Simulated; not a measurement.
Start of a relaxation of (Ga,In)P alloy cell GaIn2P3 (zinc blende start), prepared with a machine-learned potential:

```xyz
54
Lattice="-0.0006 8.6739 8.6746 8.6734 -0.0002 8.6741 8.6708 8.6708 0.0024" Properties=species:S:1:pos:R:3 pbc="T T T"
Ga    -0.0306     0.0385     0.0043
In     2.8890     2.8310     0.0332
In     5.8336     5.8378     0.0986
Ga     2.8581    -0.0063     2.8897
Ga     5.8320     2.8910     2.9376
Ga     8.6955     5.7653     2.9358
In     5.7951     0.1133     5.8282
Ga     8.6192     2.9097     5.7602
In    11.4593     5.7853     5.7056
In    -0.0032     2.8097     2.8470
In     2.9261     5.7625     2.8705
In     5.8028     8.6753     2.8217
In     2.9654     2.8167     5.7667
In     5.8830     5.7201     5.7925
Ga     8.7066     8.6038     5.7476
Ga     5.8171     2.8513     8.6353
In     8.6042     5.7723     8.5856
In    11.5841     8.7446     8.6840
In     0.0245     5.8331     5.8120
In     2.8137     8.7512     5.7677
In     5.7626    11.5189     5.7682
In     2.8998     5.7897     8.7488
Ga     5.7990     8.6602     8.7163
In     8.6777    11.5417     8.7532
In     5.7099     5.7701    11.4849
In     8.6594     8.7611    11.5695
Ga    11.5353    11.5773    11.5554
P      1.4319     1.2533     1.4408
P      4.4398     4.2292     1.5341
P      7.4304     7.2366     1.4842
P      4.3496     1.4267     4.1545
P      7.3154     4.2614     4.2613
P     10.0384     7.2883     4.2371
P      7.3185     1.5335     7.2933
P     10.0266     4.2250     7.1572
P     13.0030     7.2231     7.2122
P      1.4454     4.3083     4.3332
P      4.3614     7.2434     4.3585
P      7.3065     9.9953     4.3989
P      4.4170     4.2571     7.3163
P      7.2224     7.4038     7.2149
P     10.0234    10.0334     7.1477
P      7.1679     4.2457    10.0202
P     10.0943     7.2381    10.1072
P     13.0224    10.2888    10.1218
P      1.3769     7.3285     7.3465
P      4.4048    10.0142     7.3258
P      7.2291    12.9988     7.2612
P      4.3195     7.4245    10.1256
P      7.0569    10.1299    10.1535
P     10.1071    13.0112    10.2939
P      7.1900     7.2515    13.0064
P     10.0760    10.3210    12.9999
P     12.9147    12.9307    12.9340
```

Calculation: PBE (plane waves to 420 eV, PAW). Scalar-relativistic, without spin–orbit coupling. Its k-point mesh 2×2×2 shifted by 0.5, 0.5, 0.5, Fermi–Dirac width 0.01 eV.

Held fixed: nothing of the cell; free forces relaxed under 0.03 eV/Å.

What does it relax into, and how much energy is released?

The energy falls by 0.374 eV, and the end has space group P1.

```xyz
54
Lattice="-0.0080 8.7176 8.7082 8.7097 -0.0092 8.7095 8.7069 8.7161 -0.0065" Properties=species:S:1:pos:R:3 pbc="T T T"
Ga     0.0031     0.0140     0.0233
In     2.9026     2.8566     0.0171
In     5.8446     5.8142     0.0398
Ga     2.8832     0.0003     2.8692
Ga     5.8182     2.8738     2.8930
Ga     8.7352     5.8041     2.9163
In     5.8210     0.0471     5.8113
Ga     8.6965     2.9053     5.7829
In    11.5556     5.8055     5.7503
In    -0.0036     2.8539     2.8860
In     2.9221     5.7918     2.9011
In     5.8315     8.7352     2.8750
In     2.9241     2.8594     5.7861
In     5.8568     5.7864     5.8084
Ga     8.7016     8.6934     5.7852
Ga     5.8205     2.8837     8.7123
In     8.6636     5.8064     8.6656
In    11.6108     8.7484     8.7068
In    -0.0028     5.8398     5.8223
In     2.8712     8.7600     5.8186
In     5.7992    11.5849     5.7970
In     2.9029     5.8255     8.7571
Ga     5.7985     8.7426     8.7262
In     8.6899    11.5983     8.7365
In     5.7579     5.8014    11.5682
In     8.6896     8.7650    11.6085
Ga    11.5849    11.6495    11.6107
P      1.4474     1.3087     1.4483
P      4.4346     4.2769     1.5233
P      7.4112     7.2620     1.4575
P      4.3524     1.4386     4.1995
P      7.3220     4.2788     4.2766
P     10.0891     7.3327     4.2774
P      7.3312     1.5142     7.3325
P     10.0866     4.2711     7.1853
P     13.0630     7.2465     7.2534
P      1.4434     4.3533     4.3588
P      4.3556     7.2719     4.3641
P      7.3298    10.0888     4.4244
P      4.4240     4.2765     7.3321
P      7.2457     7.4148     7.2585
P     10.0772    10.0892     7.1731
P      7.1844     4.2727    10.0897
P     10.1518     7.2530    10.1576
P     13.0540    10.3137    10.1626
P      1.3745     7.3459     7.3394
P      4.4229    10.0962     7.3297
P      7.2525    13.0708     7.2505
P      4.3508     7.4134    10.1548
P      7.1088    10.1678    10.1575
P     10.1527    13.0755    10.2948
P      7.2405     7.2585    13.0507
P     10.1537    10.3134    13.0578
P     12.9870    12.9926    12.9917
```
